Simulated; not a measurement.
Results of r²SCAN+rVV10 (plane waves, PAW) for LiAlO₂ (R-3m, No. 166; cell taken from a computed entry).

Numerical settings: plane-wave cutoff 500 eV, 16×16×16 k mesh, Fermi–Dirac smearing 0.05 eV, scalar-relativistic PAW data made under PBE.

Cell (relaxed at this level):

```
CELL_PARAMETERS angstrom
      1.39601     0.80599     4.70092
     -1.39601     0.80599     4.70092
      0.00000    -1.61198     4.70092
ATOMIC_POSITIONS crystal
  Li 0.00000 0.00000 0.00000
  Al 0.50000 0.50000 0.50000
  O  0.23876 0.23876 0.23876
  O  0.76124 0.76124 0.76124
```

What does this level give for the band gap?


band gap: 7.51 eV (on the SCF k mesh)

Note: the relaxation could not lower the start's symmetry, so the cell can be a saddle point above a distorted one.

The program is a code for electronic structure.
